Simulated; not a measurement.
Consider a 16-atom cell of Pb(Se,Te) started in the rock salt structure, site fractions Se 0.500, Te 0.500, short-range order -0.17 in the first shell of the mixed sites (0 is random, a negative value favours unlike neighbours), space group Imma at the end, an ordered arrangement that its symmetry holds. Its start:

```yaml
crystal:
  lattice:
    - [0.00000, 6.39013, 6.39013]
    - [6.39187, -0.00013, 6.39027]
    - [6.39187, 6.39027, -0.00013]
  atoms:
    - { symbol: Pb, position: [0.99186, 0.00814, 0.00814] }
    - { symbol: Pb, position: [0.98342, 0.00000, 0.50000] }
    - { symbol: Pb, position: [0.98445, 0.50000, 0.00000] }
    - { symbol: Pb, position: [0.99186, 0.50814, 0.50814] }
    - { symbol: Pb, position: [0.50814, 0.99186, 0.99186] }
    - { symbol: Pb, position: [0.51555, 0.00000, 0.50000] }
    - { symbol: Pb, position: [0.51658, 0.50000, 0.00000] }
    - { symbol: Pb, position: [0.50814, 0.49186, 0.49186] }
    - { symbol: Te, position: [0.25000, 0.25000, 0.25000] }
    - { symbol: Se, position: [0.25000, 0.25000, 0.75000] }
    - { symbol: Te, position: [0.25000, 0.75000, 0.25000] }
    - { symbol: Te, position: [0.25000, 0.75000, 0.75000] }
    - { symbol: Se, position: [0.75000, 0.25000, 0.25000] }
    - { symbol: Te, position: [0.75000, 0.25000, 0.75000] }
    - { symbol: Se, position: [0.75000, 0.75000, 0.25000] }
    - { symbol: Se, position: [0.75000, 0.75000, 0.75000] }
```

The mixing enthalpy is taken against the end members in the rock salt type, relaxed in the same cell and mesh.

Computed with PBE (plane waves to 420 eV, PAW). No spin–orbit coupling; with elements this heavy it can move edges by tenths of an eV. Its k-point mesh 4×4×4, Fermi–Dirac width 0.01 eV.

```csv
end member,weight,volume per atom (Å³),PBE gap (eV)
PbSe,0.500,30.12,0.44
PbTe,0.500,35.51,0.83
```

Task: Predict the alloy's volume, bond lengths, mixing enthalpy and gap.

Result: 
```
Property                                                                                                Value
----------------------------------------------------------  -------------------------------------------------
volume per atom                                                                                      32.78 Å³
Pb–Te bonds                                                      3.235 Å on average, from 3.201 to 3.274 (24)
Pb–Se bonds                                                      3.167 Å on average, from 3.129 to 3.201 (24)
mixing enthalpy per site of the mixed sublattice                                                       39 meV
departure of the mean lattice parameter from Vegard's line  under 0.15 %, inside the noise of the relaxations
PBE gap over the mesh and listed points off it                                                        0.26 eV
```
